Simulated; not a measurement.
**Thickness series in hypothetical zinc blende HgO**

Base system: HgO in the zinc blende structure (space group F-43m, No. 216; a = 5.196 Å; a hypothetical phase, not in the database extracts checked). Axes: x, y, z lie along the cube axes.

Free-standing slabs (2 atom(s) a layer) normal to [110] with 15 Å of vacuum; in-plane cell held at bulk.

All numbers come from an electronic-structure code, PBEsol, PAW, cutoff 420 eV, scalar-relativistic without spin-orbit coupling, earlier PAW set.

For the base:

```
Property  Value
--------  -----
Band gap   zero
```

Task: The aim is a band gap between 1.76 eV and 1.97 eV. Which of these changes reaches it?
(A) 1 layer
(B) 6 layers
(C) 4 layers

Result: A, 1 layer. It gives 1.87 eV; 4 layers gives 0.25 eV; 6 layers gives 0.22 eV. Changes not listed may reach it too

Spin-orbit coupling, missing from the scalar runs, can matter with Hg. Whether these cells are dynamically stable was not tested. The final runs are not spin-polarised. The zero or small gap of HgO can change with the level of theory.
